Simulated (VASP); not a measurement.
**AlN: band gap against strain**

AlN (wurtzite, P6_3mc, 10.632 Å³/atom and stress up to 0.25 GPa in the relaxed cell, c along z) under a strain ε along c (axis z), the other axes held. PBE in VASP (plane waves, PAW), 600 eV, 12×12×6 Γ-centred mesh, Gaussian smearing 0.05 eV; ions are relaxed, or left where forces stay under 0.02 eV/Å, within the symmetry of each cell. Gaps are the smallest on the run's k-mesh, which can miss an edge that lies off it, without spin-orbit coupling; in all rows the valence edge lies at Γ and the conduction edge at Γ.

Here s stands for strain and Eg for gap.

```csv
strain (%),gap (eV)
0.00,4.046
0.50,4.029
1.00,4.009
1.50,3.987
3.00,?
```

Task: Fit Eg against s with a straight line, and predict the withheld value at s = 3.00.

Result: Means: s 0.75000, Eg 4.0177. About the means, the sum of products is -0.049250 and the sum of squares of s is 1.2500; the slope is their ratio. Least squares gives Eg = 4.0473 - 0.03940·s. Residuals (row less fit): -0.0013, 0.0014, 0.0011, -0.0012; standard error 0.0018 (degrees of freedom: 2). Over these rows the gap moves by -3.9 ± 0.2 eV per unit strain. At the withheld row, Eg = 4.0473 - 0.03940 × 3.0 = 3.9291 eV. The calculation gives 3.884 eV, 0.0451 eV below the prediction (27.8 % of the range of Eg in the table). The row lies outside the fitted rows, so this is an extrapolation. From the scatter of the fitted rows alone, a prediction at this place has a standard error of 0.0041 eV, so the miss is 11.0 times that.

A polynomial of degree 2 through the 6 other runs of the series gives 3.913 there, so a smooth further term doesn't account for the miss: another band or valley may take over. Rows are the converged runs of the series near zero and its far end; series whose fitted rows scatter by over a few per cent of the range, as at a crossing or softening among them, aren't shown in this form, nor equations of state whose B0' disagrees with the runs' pressures. Most that stay on the fit to the last digits aren't either.
